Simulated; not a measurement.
**What P = 1.5 GPa does to Mg2FeH6**

Start from Mg$_{2}$FeH$_{6}$ (space group Fm-3m, No. 225; a = 6.344 Å).

Perturbation: a hydrostatic pressure of 1.5 GPa.

The values are results of PBEsol, scalar-relativistic without spin-orbit coupling, not measurements. k-mesh 9×9×9 (Γ-centred); smearing 0.05 eV (Fermi–Dirac).

```json
[
 {"quantity": "density", "base": "2.87 g/cm³", "changed": "2.93 g/cm³", "shift": "+0.05 g/cm³"},
 {"quantity": "lattice parameter a", "base": "11.989 bohr", "changed": "11.919 bohr", "shift": "-0.069 bohr"},
 {"quantity": "shortest interatomic distance", "base": "2.930 bohr", "changed": "2.925 bohr", "shift": "-0.004 bohr"},
 {"quantity": "enthalpy H = E + PV relative to the base's energy", "base": "–", "changed": "+0.07 eV/atom", "shift": "–"},
 {"quantity": "band gap", "base": "1.80 eV", "changed": "1.81 eV", "shift": "+0.01 eV"},
 {"quantity": "gap character", "base": "direct at X", "changed": "direct at X", "shift": "–"},
 {"quantity": "mean gap deformation potential ΔEg/Δln V", "base": "–", "changed": "-0.7 eV", "shift": "–"},
 {"quantity": "width of the top valence band", "base": "0.78 eV", "changed": "0.79 eV", "shift": "+0.02 eV"},
 {"quantity": "electron mass (principal values)", "base": "0.64, 0.64, 2.9 mₑ", "changed": "0.64, 0.64, 3.0 mₑ", "shift": "–"}
]
```

Final structure:

```yaml
crystal:
  lattice:
    - [0.00000, 3.15367, 3.15367]
    - [3.15367, 0.00000, 3.15367]
    - [3.15367, 3.15367, 0.00000]
  atoms:
    - { symbol: Mg, position: [0.25000, 0.25000, 0.25000] }
    - { symbol: Mg, position: [0.75000, 0.75000, 0.75000] }
    - { symbol: Fe, position: [0.00000, 0.00000, 0.00000] }
    - { symbol: H, position: [0.75456, 0.24544, 0.75456] }
    - { symbol: H, position: [0.24544, 0.75456, 0.24544] }
    - { symbol: H, position: [0.75456, 0.24544, 0.24544] }
    - { symbol: H, position: [0.24544, 0.75456, 0.75456] }
    - { symbol: H, position: [0.75456, 0.75456, 0.24544] }
    - { symbol: H, position: [0.24544, 0.24544, 0.75456] }
```

Effective masses come from finite differences of ±0.01 Å⁻¹. Each relaxation kept the symmetry of its starting cell; stability was not tested. Starting moments died away in a run here; a magnetic solution may still exist. No spin polarisation for Mg2FeH6.
